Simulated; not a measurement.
The slab is wurtzite ZnO(10-10), 3x2 cell, 3 double layers, lowest double layer fixed; cell 9.8 x 10.5 Å; three cation sites carry F and three O sites H, as after HF; about 7 Å thick over the host's atoms, 24 atoms held. The numbers are results of PBE-D3(BJ) (plane waves to 420 eV, PAW), not measurements. k mesh 2 x 2 x 1. The slab states were run without spin polarisation. No Hubbard U. Slab thickness, cell and mesh are as stated and are not converged limits. No zero-point or entropy terms are included. Each state was relaxed from one prepared geometry.

One SiCl4 a cell is brought to wurtzite ZnO(10-10) with three F and three H. Relaxed result near the molecule:

```
atom    x (Å)   y (Å)   z (Å)
------  -----  ------  ------
H(75)   3.415   2.546   8.377
Si(a0)  3.408   0.650  11.362
Cl(a1)  1.750   0.547  10.155
Cl(a2)  5.045   0.339  10.159
Cl(a3)  3.320  -0.845  12.732
Cl(a4)  3.519   2.451  12.249
```

Task: What is the adsorption energy against the free SiCl4 and the slab before, and how much of it is dispersion?

Result: -0.57 eV (negative: bound); the D3 term gives -0.50 eV of it. Its closest contacts to the rest of the cell: Cl(a1)...H(75) 3.15 Å, Cl(a1)...Zn(25) 3.23 Å, Cl(a2)...H(75) 3.27 Å.
